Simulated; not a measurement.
**Response to strain in hypothetical P4/nmm Ta2C**

Take Ta₂C (space group P4/nmm, No. 129; a = 3.4952 Å, c = 6.4674 Å; a hypothetical phase, not in the database extracts checked) as the base. Axes: x, y, z lie along a, b, c of the conventional cell.

Strains are applied to the cell and any free atomic positions relax; under biaxial strain the out-of-plane vector relaxes too; under stress the whole cell relaxes.

Method: PBE-D3(BJ)/PAW, spin-orbit coupling left out.

Notes on the quantities. pressure: mean of the normal stresses, compression positive; energy relative to the base: free energy F.

| change | pressure | energy relative to the base | space group | shortest interatomic distance |
|---|---|---|---|---|
| base | 0.0 GPa | 0 meV/atom | P4/nmm (No. 129) | 2.311 Å |
| biaxial strain −0.68 %, plane normal [001], relaxed out of plane | ? | – | P4/nmm (No. 129) | ? |
| uniaxial strain ε_xx = +1.54 % | -3.7 GPa | +2.7 meV/atom | Pmmn (No. 59) | 2.314 Å |
| uniaxial stress, 0.5 GPa compression along x | – | -8.2 meV/atom | Pmmn (No. 59) | 2.306 Å |
| tensor shear ε_yz = −3.19 % | 1.3 GPa | +19 meV/atom | P2_1/m (No. 11) | 2.310 Å |

Complete the table.


- biaxial strain −0.68 %, plane normal [001], relaxed out of plane, pressure: 2.6 GPa
- biaxial strain −0.68 %, plane normal [001], relaxed out of plane, shortest interatomic distance: 2.315 Å

Without a gap, meshes like the base's 13×13×7 leave anisotropic stresses uncertain by several tenths of a GPa, and small strain energies with them. The base is held by its tetragonal symmetry and is unstable to an orthorhombic distortion: under the 0.5 GPa stress along x the cell leaves it for a = 3.27 Å, b = 3.76 Å, lower in energy, so that row is no small elastic response. Other instabilities were not tested. The final runs are not spin-polarised. The D3 term's C6 switches between coordination references near this geometry, which can add small steps to energies.
